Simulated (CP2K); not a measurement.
A self-consistent single point of AuBr (I4_1/amd, 8 atoms in the cell) with CP2K

Level of theory: PBEsol, GPW, DZVP-MOLOPT-SR-GTH basis, GTH-PBE potentials (GTH_POTENTIALS) (CP2K 2026.2).

Input:

```
&GLOBAL
  PROJECT scf
  RUN_TYPE ENERGY_FORCE
  PRINT_LEVEL MEDIUM
&END GLOBAL
&FORCE_EVAL
  METHOD Quickstep
  STRESS_TENSOR ANALYTICAL
  &DFT
    BASIS_SET_FILE_NAME BASIS_MOLOPT
    POTENTIAL_FILE_NAME GTH_POTENTIALS
    &QS
      METHOD GPW
      EPS_DEFAULT 1E-11
    &END QS
    &MGRID
      CUTOFF 500
      REL_CUTOFF 50
      NGRIDS 5
    &END MGRID
    &SCF
      SCF_GUESS ATOMIC
      EPS_SCF 1E-6
      MAX_SCF 100
      ADDED_MOS 12
      &DIAGONALIZATION
        ALGORITHM STANDARD
      &END DIAGONALIZATION
      &MIXING
        METHOD BROYDEN_MIXING
        ALPHA 0.3
        NBUFFER 12
        BETA 1
      &END MIXING
    &END SCF
    &KPOINTS
      SCHEME MONKHORST-PACK 3 3 3
    &END KPOINTS
    &XC
      &XC_FUNCTIONAL
        &PBE
          PARAMETRIZATION PBESOL
        &END PBE
      &END XC_FUNCTIONAL
    &END XC
    &PRINT
      &MO
        EIGENVALUES T
        OCCUPATION_NUMBERS T
        NDIGITS 8
        FILENAME mo
        &EACH
          QS_SCF 0
        &END EACH
        ADD_LAST NUMERIC
      &END MO
      &MULLIKEN ON
      &END MULLIKEN
    &END PRINT
  &END DFT
  &SUBSYS
    &CELL
      A 6.83462000 0.00000000 0.00000000
      B -0.68579000 6.80012700 0.00000000
      C -3.07441500 -3.40006300 5.06947500
      PERIODIC XYZ
    &END CELL
    &COORD
      SCALED
      Au       0.87500000     0.62500000     0.75000000
      Au       0.37500000     0.12500000     0.25000000
      Au       0.87500000     0.12500000     0.25000000
      Au       0.87500000     0.12500000     0.75000000
      Br       0.44733000     0.94733000     0.50000000
      Br       0.69733000     0.69733000     0.00000000
      Br       0.30267000     0.30267000     0.00000000
      Br       0.05267000     0.55267000     0.50000000
    &END COORD
    &KIND Au
      BASIS_SET DZVP-MOLOPT-SR-GTH-q11
      POTENTIAL GTH-PBE-q11
    &END KIND
    &KIND Br
      BASIS_SET DZVP-MOLOPT-SR-GTH-q7
      POTENTIAL GTH-PBE-q7
    &END KIND
  &END SUBSYS
  &PRINT
    &FORCES ON
    &END FORCES
    &STRESS_TENSOR ON
    &END STRESS_TENSOR
  &END PRINT
&END FORCE_EVAL
```

Output (repeated stretches shortened):

```
 GLOBAL| Method name                                                        CP2K
 GLOBAL| Project name                                                        scf
 GLOBAL| Run type                                                   ENERGY_FORCE

 CELL| Volume [angstrom^3]:                                           235.610360
 CELL| Vector a [angstrom]:       6.835     0.000     0.000   |a| =     6.834620
 CELL| Vector b [angstrom]:      -0.686     6.800     0.000   |b| =     6.834620
 CELL| Vector c [angstrom]:      -3.074    -3.400     5.069   |c| =     6.834620
 CELL| Angle (b,c), alpha [degree]:                                   116.732754
 CELL| Angle (a,c), beta  [degree]:                                   116.732757
 CELL| Angle (a,b), gamma [degree]:                                    95.758785
 CELL| Numerically orthorhombic:                                              NO
 CELL| Periodicity                                                           XYZ

 DFT| Spin restricted Kohn-Sham (RKS) calculation                            RKS
 DFT| Multiplicity                                                             1
 DFT| Number of spin states                                                    1
 DFT| Charge                                                                   0
 DFT| XC density smoothing                                                  NONE
 DFT| XC derivatives                                                          PW

 QS| Method:                                                                 GPW
 QS| Density plane wave grid type                        NON-SPHERICAL FULLSPACE
 QS| Number of grid levels:                                                    5
 QS| Density cutoff [a.u.]:                                                250.0
 QS| Multi grid cutoff [a.u.]: 1) grid level                               250.0
   [... lines left out ...]
 BRILLOUIN| Wavefunction type                                            COMPLEX
 BRILLOUIN| List of Kpoints [2 Pi/Bohr]                                       14
 BRILLOUIN| Number           Weight            X              Y              Z
 BRILLOUIN|     1           0.07407       -0.33333       -0.33333       -0.33333
 BRILLOUIN|     2           0.07407       -0.33333       -0.33333        0.00000
 BRILLOUIN|     3           0.07407       -0.33333       -0.33333        0.33333
   [... 11 lines left out ...]
 *******************************************************************************

 Extrapolation method: initial_guess

 Re-scaling the density matrix to get the right number of electrons
                  # Electrons              Trace(P)               Scaling factor
                           72                72.000                        1.000

 Number of electrons:                                                         72
 Number of occupied orbitals:                                                 36
 Number of molecular orbitals:                                                48

 Number of orbital functions:                                                152
 Number of independent orbital functions:                                    152
 SCF WAVEFUNCTION OPTIMIZATION

  Step     Update method      Time    Convergence         Total energy    Change
     1 NoMix/Diag. 0.30E+00      -     0.38478333      -186.4426563189 -1.86E+02
     2 Broy./Diag. 0.30E+00      -     0.06739508      -189.9349110755 -3.49E+00
     3 Broy./Diag. 0.30E+00      -     0.07476662      -187.7720812929  2.16E+00
     4 Broy./Diag. 0.30E+00      -     0.00892433      -186.3376521183  1.43E+00
     5 Broy./Diag. 0.30E+00      -     0.00672093      -186.2168040052  1.21E-01
     6 Broy./Diag. 0.30E+00      -     0.00158228      -186.3215545387 -1.05E-01
     7 Broy./Diag. 0.30E+00      -     0.00154190      -186.3315893781 -1.00E-02
   [... 3 lines left out ...]
    11 Broy./Diag. 0.30E+00      -     0.00003180      -186.2990924183 -3.65E-04
    12 Broy./Diag. 0.30E+00      -     0.00001302      -186.2983776997  7.15E-04
    13 Broy./Diag. 0.30E+00      -     0.00000244      -186.2981691965  2.09E-04
    14 Broy./Diag. 0.30E+00      -     0.00000256      -186.2982123648 -4.32E-05
    15 Broy./Diag. 0.30E+00      -     0.00000022      -186.2982033785  8.99E-06
  *** SCF run converged in    15 steps ***

  Electronic density on regular grids:        -71.9999999999        0.0000000001
  Core density on regular grids:               71.9999999988       -0.0000000012
  Total charge density on r-space grids:       -0.0000000010
  Total charge density g-space grids:          -0.0000000010

  Overlap energy of the core charge distribution:               0.00000043883901
  Self energy of the core charge distribution:               -341.99451298308406
  Core Hamiltonian energy:                                     98.45995292269171
  Hartree energy:                                              88.17586865936553
  Exchange-correlation energy:                                -30.93951241630564

  Total energy:                                              -186.29820337849347

                     Mulliken Population Analysis

 #  Atom  Element  Kind  Atomic population                           Net charge
       1     Au       1         10.963161                              0.036839
       2     Au       1         10.963161                              0.036839
       3     Au       1         10.963161                              0.036839
       4     Au       1         10.963161                              0.036839
       5     Br       2          7.036839                             -0.036839
       6     Br       2          7.036839                             -0.036839
       7     Br       2          7.036839                             -0.036839
       8     Br       2          7.036839                             -0.036839
 # Total charge                             72.000000                  0.000000

 ENERGY| Total FORCE_EVAL ( QS ) energy [hartree]           -186.298196694151301

 FORCES| Atomic forces [hartree/bohr]
 FORCES|   Atom     x               y               z               |f|
 FORCES|      1  2.00333376E-07 -1.60822316E-07  2.13064660E-08   2.57781389E-07
 FORCES|      2  1.80786687E-07 -1.82931123E-07 -2.09038737E-08   2.58039908E-07
 FORCES|      3  1.78102225E-07 -4.78678138E-08  7.93283848E-08   2.00760362E-07
 FORCES|      4  6.55291477E-08 -1.71722595E-07 -7.99343377E-08   2.00430081E-07
 FORCES|      5 -8.57014639E-03 -9.47784427E-03 -1.65703134E-09   1.27779866E-02
 FORCES|      6 -8.57014343E-03 -9.47781186E-03  6.03255226E-09   1.27779606E-02
 FORCES|      7  8.57014509E-03  9.47784392E-03  9.00507759E-09   1.27779855E-02
 FORCES|      8  8.57014295E-03  9.47781224E-03 -1.31789270E-08   1.27779605E-02
 FORCES| Sum     6.22970583E-07 -5.63305858E-07 -1.68899915E-12
 FORCES| Total atomic force                                       8.39884419E-07

 STRESS| Analytical stress tensor [bar]
 STRESS|                        x                   y                   z
 STRESS|      x        1.71638953367E+04   3.87221676812E+03   1.16490147104E-01
 STRESS|      y        3.87221676812E+03   1.79448209290E+04   9.73044544572E-02
 STRESS|      z        1.16490147104E-01   9.73044544572E-02   1.36626773291E+04
 STRESS| 1/3 Trace                                             1.62571311983E+04
```

The run converged in 15 iterations.

The starting cell comes from a database of computed structures (which also holds hypothetical and non-ambient phases and stackings), without a prior relaxation at this level. Values carry the incompleteness of an atom-centred basis. The potentials were made for another functional than the one used.
